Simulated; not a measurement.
Start of a relaxation of Pb-slab on HfS2 (a run towards one local minimum of the spacing) (HfS2 octahedral (1T); facing Pb atop S, held by symmetry; layers strained to one cell):

```yaml
crystal:
  lattice:
    - [3.61773, 0.00000, 0.00000]
    - [-1.80887, 3.13305, 0.00000]
    - [0.00000, 0.00000, 32.39100]
  atoms:
    - { symbol: S, position: [0.66667, 0.33333, 0.27785] }
    - { symbol: Hf, position: [0.00000, 0.00000, 0.32262] }
    - { symbol: S, position: [0.33333, 0.66667, 0.36739] }
    - { symbol: Pb, position: [0.33333, 0.66667, 0.45692] }
    - { symbol: Pb, position: [0.66667, 0.33333, 0.54533] }
    - { symbol: Pb, position: [0.00000, 0.00000, 0.63373] }
    - { symbol: Pb, position: [0.33333, 0.66667, 0.72214] }
```

Level of theory: PBE+D3(BJ) (plane waves to 420 eV, PAW). Scalar-relativistic, without spin–orbit coupling. Its k-point mesh 15×15×1, Fermi–Dirac width 0.05 eV. A dipole correction is on.

Held fixed: the whole cell; x and y of atoms 6, 7 are held; free forces relaxed under 0.012 eV/Å.

Problem. What does it relax into, and how much energy is released?

Solution. The energy falls by 0.049 eV, and the end has space group P3m1, which the start had and the run cannot lower; the largest move of an atom within the cell is 0.156 Å (Pb4).

```yaml
crystal:
  lattice:
    - [3.61773, 0.00000, 0.00000]
    - [-1.80887, 3.13305, 0.00000]
    - [0.00000, 0.00000, 32.39100]
  atoms:
    - { symbol: S, position: [0.66667, 0.33333, 0.27478] }
    - { symbol: Hf, position: [0.00000, 0.00000, 0.31936] }
    - { symbol: S, position: [0.33333, 0.66667, 0.36521] }
    - { symbol: Pb, position: [0.33333, 0.66667, 0.46174] }
    - { symbol: Pb, position: [0.66667, 0.33333, 0.54847] }
    - { symbol: Pb, position: [0.00000, 0.00000, 0.63430] }
    - { symbol: Pb, position: [0.33333, 0.66667, 0.72213] }
```
